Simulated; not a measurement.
LiAlO2 (R-3m, No. 166, 4 atoms in the cell; start mp-8001; a measured phase of this formula has another space group) was calculated with r²SCAN (PAW).

Settings: plane-wave cutoff 500 eV, 16×16×16 k mesh, Fermi–Dirac smearing 0.05 eV, scalar-relativistic PAW data made under PBE.

Cell (relaxed at this level):

```yaml
crystal:
  lattice:
    - [1.39836, 0.80735, 4.72055]
    - [-1.39836, 0.80735, 4.72055]
    - [0.00000, -1.61469, 4.72055]
  atoms:
    - { symbol: Li, position: [0.00000, 0.00000, 0.00000] }
    - { symbol: Al, position: [0.50000, 0.50000, 0.50000] }
    - { symbol: O, position: [0.23845, 0.23845, 0.23845] }
    - { symbol: O, position: [0.76155, 0.76155, 0.76155] }
```

**Question.** Estimate the band gap that the calculation returns.

**Answer.** 
- band gap: 7.48 eV (on the SCF k mesh)

Note: the relaxation could not lower the start's symmetry, so the cell can be a saddle point above a distorted one.

Computed values are for the static lattice.

A start named mp-… is a Materials Project structure, which need not be a measured phase.
